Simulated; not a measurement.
Input and output of a self-consistent single point for Y (P1, 4 atoms in the cell) (unnamed code)

Method of the run: PBE, PAW files (plane waves; the unnamed code).

Input:

Unnamed-code input:
```yaml
# Y
crystal:
  lattice:
    - [3.621222, 0.000000, 0.000000]
    - [-1.810611, 3.136070, 0.000000]
    - [0.000000, 0.000000, 11.651305]
  atoms:
    - { symbol: Y, position_ang: [0.034680, -0.044582, 0.080534] }
    - { symbol: Y, position_ang: [0.041246, 0.032095, 5.839343] }
    - { symbol: Y, position_ang: [0.014402, 2.040202, 2.753704] }
    - { symbol: Y, position_ang: [1.720285, 1.108353, 8.803377] }
kpoints:
  mp_grid: { grid: [6, 6, 2] }
hamiltonian:
  xc: pbe
  pseudopotentials: { paw: { folder: ./paw }, kind: paw }
scf:
  occupations: { method: fermi_dirac, width: 0.1 eV }
output:
  forces: true
  eigenvalues: true
  stress: true
```

Output, abridged:

```
WARN basis.ecutwfc = 420 eV, the default
WARN dft: RAYON_NUM_THREADS=1 ignored (pool sized by the plan → 1); use --threads N
Pseudopotentials: kind: paw
Pseudopotential: Y, paw, valence charge 11
Crystal: 4 atoms, lattice volume = 132.317 Å³
Basis set: ecut = 420 eV, 2535 PW (Γ), exchange–correlation on 50×50×160 points (8 copies of the dense FFT grid, shifted against one another)
Bands: 27, of which v1, the nominal top of the filled ones, is band 22 counted from 1 (21 counted from 0)
Symmetry: 1 space group operations
Space group: P1 (ITA 1), of the structure as read, at distance tolerance 5.1e-5 Å
k-points: 40 of 72 (time reversal used)
Initial density: superposition of atomic densities (chi_scale 0.1, normalization cell)
Initial wavefunctions: pseudopotential atomic-orbital guess
Eigensolver: davidson
Functional: x = pbe(κ = 0.804, μ = 0.2195149727645171), c = pbe(β = 0.06672455060314922)
SCF iter   1: F=—  HF=-15394.997409 eV  |F-HF|=—  |Δ(HF+E_count)|=         —  Δρ=1.70e-2  dr2=3.91e0  ethr=3.10e-3  ⟨swp⟩=4.6  Hψ=9369  notcnv=0
all-band conjugate gradients solve this SCF's bands
automatic band count: the SCF goes on with 32 bands, as 27 were too few: the levels above may hold too much charge
preconditioner: auto → Kerker (q_TF=auto, 2.271 Å⁻¹)
SCF iter   2: F=—  HF=-15394.806796 eV  |F-HF|=—  |Δ(HF+E_count)|=   1.91e-1  Δρ=9.00e-3  dr2=3.11e-1  ethr=3.10e-3  ⟨swp⟩=1.1  Hψ=1603  notcnv=0
SCF iter   3: F=—  HF=-15394.760476 eV  |F-HF|=—  |Δ(HF+E_count)|=   4.63e-2  Δρ=3.75e-3  dr2=4.08e-2  ethr=7.06e-4  ⟨swp⟩=2.1  Hψ=1612  notcnv=0
SCF iter   4: F=—  HF=-15394.755142 eV  |F-HF|=—  |Δ(HF+E_count)|=   5.33e-3  Δρ=7.03e-4  dr2=1.39e-3  ethr=9.27e-5  ⟨swp⟩=2.6  Hψ=1947  notcnv=0
SCF iter   5: F=—  HF=-15394.755132 eV  |F-HF|=—  |Δ(HF+E_count)|=   1.02e-5  Δρ=2.09e-4  dr2=5.10e-4  ethr=3.17e-6  ⟨swp⟩=1.1  Hψ=1296  notcnv=0
SCF iter   6: F=—  HF=-15394.755120 eV  |F-HF|=—  |Δ(HF+E_count)|=   1.21e-5  Δρ=5.40e-5  dr2=7.71e-6  ethr=1.16e-6  ⟨swp⟩=1.0  Hψ=1280  notcnv=0
SCF iter   7: F=—  HF=-15394.755121 eV  |F-HF|=—  |Δ(HF+E_count)|=   1.18e-6  Δρ=1.49e-5  dr2=1.08e-6  ethr=1.75e-8  ⟨swp⟩=2.0  Hψ=1435  notcnv=0
SCF iter   8: F=-15394.755121 eV  HF=-15394.755121 eV  |F-HF|=6.36e-8  |Δ(HF+E_count)|=   3.46e-8  Δρ=5.00e-6  dr2=9.82e-8  ethr=2.27e-10  ⟨swp⟩=4.2  Hψ=4779  notcnv=0
SCF 1 converged in 8 iterations: F = -15394.755121 eV  dr2 = 9.82e-8
SCF converged after 8 iterations
Free energy (F): -15394.755121 eV
Harris-Foulkes:  -15394.755121 eV  (|F-HF|=6.36e-8)
Internal energy: -15394.541146 eV  (E = F + TS)
E sigma→0 (E₀):  -15394.648134 eV
Entropy (-TS):   -0.213975 eV (-53.494 meV/atom)
Fermi energy:    9.321812 eV
--- Per-component energies (eV) ---
  E_band       = -488.743618
  E_kinetic    = 1260.566827
  E_local      = -2442.334416  (includes V_loc(G=0)·N_el)
  E_nonlocal   = 108.100609
  E_hartree    = 778.745250
  E_xc         = -713.099337
  E_vxc        = -820.033626  (∫ρ·V_xc dr)
  E_paw        = -11262.702160  (= ΣΔE_a)
  E_vpaw       = -152.530343  (= ΣTr[D̂ρ^β])
  E_aug_tail   = 0.000091  (compensation charges beyond the density's cutoff)
  E_ewald      = -3123.818010
  E_smearing   = -0.213975  (= −TS)
  E_closure    = 0.000000  (closes the sum)
  Σ components = -15394.755121   (vs F -15394.755121, Δ=0.00e0)
--- Forces (eV/Å), atoms counted from 1 ---
  atom   1  Y     -0.06260685     0.04067107    -0.51715350
  atom   2  Y     -0.07549978    -0.01712293    -0.10754194
  atom   3  Y      0.02209715     0.03757561     0.74451295
  atom   4  Y      0.11601046    -0.06112365    -0.11985373
  max |Σ_I F_I| component: 3.62e-5 eV/Å
--- Stress (GPa, compression-positive) ---
       -0.634282       0.141768       0.074612
        0.141768      -0.346423       0.018174
        0.074612       0.018174      -0.166771
  P = ⅓ Tr σ = -0.3825 GPa (-3.825 kbar)
  The stress holds the Pulay correction. Without it, at fixed plane waves, as pw.x and ABINIT print it: P = -0.3873 GPa
--- Band table (eV; the first three rows and the last of 40) ---
  k-point 0: bands = ["-33.4673", "-33.3812", "-33.2667", "-33.1458", "-13.6410", "-13.4012", "-13.3554", "-13.2577", "-13.2533", "-13.1695", "-13.1672", "-13.0699", "-13.0670", "-12.9825", "-12.9532", "-12.9490", "4.6653", "5.9992", "6.0641", [...]
  k-point 1: bands = ["-33.4672", "-33.3813", "-33.2666", "-33.1458", "-13.5925", "-13.5308", "-13.2577", "-13.2560", "-13.2525", "-13.1700", "-13.1674", "-13.0697", "-13.0668", "-13.0011", "-12.9533", "-12.9490", "5.0201", "5.0722", "7.0279", [...]
  k-point 2: bands = ["-33.4572", "-33.3720", "-33.2554", "-33.1383", "-13.5973", "-13.4169", "-13.3968", "-13.3183", "-13.2787", "-13.2531", "-13.1898", "-13.1704", "-13.0951", "-13.0383", "-12.9814", "-12.9676", "5.2406", "6.4986", "6.5437", [...]
  k-point 39: bands = ["-33.4274", "-33.3444", "-33.2207", "-33.1162", "-13.6601", "-13.5875", "-13.5318", "-13.4840", "-13.3895", "-13.3544", "-13.2851", "-13.2607", "-13.1748", "-13.1607", "-13.0450", "-13.0263", "7.5962", "7.6886", "7.8309", [...]
```

The run converged in 8 iterations.

The starting cell was generated: these elements placed on a structure prototype, without a prior relaxation; it need not be a known phase or ordering of this composition. Its atoms were displaced at random from the sites of space group no. 194. The unnamed code's pressure includes its estimate of the finite-basis (Pulay) stress.
